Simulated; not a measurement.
Start of a relaxation of (Al,Si)(P,Si) alloy cell AlPSi2 (zinc blende start), prepared with a machine-learned potential:

```xyz
16
Lattice="0.0000 5.5095 5.5095 5.5173 -0.0078 5.5173 5.5095 5.5095 0.0000" Properties=species:S:1:pos:R:3 pbc="T T T"
Si    -0.0139     0.0103    -0.0139
Si     2.7445     2.7686    -0.0139
Si     2.7757    -0.0210     2.7757
Al     5.5265     2.7377     2.7858
Si    -0.0139     2.7687     2.7445
Al     2.7533     5.5110     2.7533
Al     2.7858     2.7377     5.5265
Al     5.5265     5.4784     5.5265
Si     1.3596     1.3952     1.3596
Si     4.1315     4.1327     1.2952
P      4.1381     1.3028     4.1381
P      6.9615     4.1261     4.1381
Si     1.2953     4.1327     4.1315
Si     4.1315     6.9690     4.1315
P      4.1381     4.1261     6.9615
P      6.8939     6.8798     6.8939
```

All values below come from PBE (plane waves to 420 eV, PAW). Spin–orbit coupling is left out. Its k-point mesh 4×4×4, Fermi–Dirac width 0.01 eV.

Held fixed: nothing of the cell; free forces relaxed under 0.03 eV/Å.

Problem. What does it relax into, and how much energy is released?

Solution. The energy falls by 0.315 eV, and the end has space group R3m, which the start had and the run cannot lower.

```xyz
16
Lattice="0.0000 5.5073 5.5073 5.5197 -0.0125 5.5197 5.5073 5.5073 0.0000" Properties=species:S:1:pos:R:3 pbc="T T T"
Si    -0.0162    -0.0634    -0.0162
Si     2.8170     2.7698    -0.0162
Si     2.7809    -0.0273     2.7809
Al     5.5307     2.7302     2.7041
Si    -0.0162     2.7698     2.8170
Al     2.7226     5.5382     2.7226
Al     2.7041     2.7302     5.5307
Al     5.5307     5.5568     5.5307
Si     1.3432     1.4104     1.3432
Si     4.1042     4.1567     1.3505
P      4.1603     1.3036     4.1603
P      6.9573     4.1006     4.1603
Si     1.3505     4.1567     4.1042
Si     4.1042     6.9104     4.1042
P      4.1603     4.1006     6.9573
P      6.9013     6.8669     6.9013
```
